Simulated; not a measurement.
System: interstitial Al in zinc-blende AlSb (charge state +3). Level of theory: PBE, PAW (plane waves to 420 eV).

Cell of 64 host sites held at the relaxed PBE lattice; one k-point at (0.250, 0.250, 0.250); Fermi-Dirac width 0.01 eV, spin-restricted; finite-size errors left in. No zero-point or tunnelling terms. Spin-orbit coupling is left out. The charge state is imposed; whether it is stable for some Fermi level was not computed. Sites that were not tried may lie lower. At one site or more, about 2.0 hole(s) lie at energies of the host's valence band, so they may not be on the defect.

Barriers: single points on a 2×2×2 k-point mesh shifted by half a step at the bands' geometries.

The step: one Al atom jumps by itself; the atom moves 2.67 Å along (-0.24, -0.26, -0.24) of the unit cell; the moving atom starts with neighbours 6 Al at 3.20; 3 Sb at 2.74, Sb at 2.75 Å and ends with 2 Al at 2.83, Al at 2.84, Al at 2.88; Sb at 3.01, Sb at 3.02, Sb at 3.04, Sb at 3.15, 2 Sb at 3.19 Å.

What migration barrier of this step does PBE, PAW give?

0.54 eV forward and 0.26 eV backward. At the saddle the moving atom has neighbours 3 Al at 2.78; 3 Sb at 2.68 Å. The saddle point's order was not checked, and it lies on a symmetry element of the cell, where a band can be held.
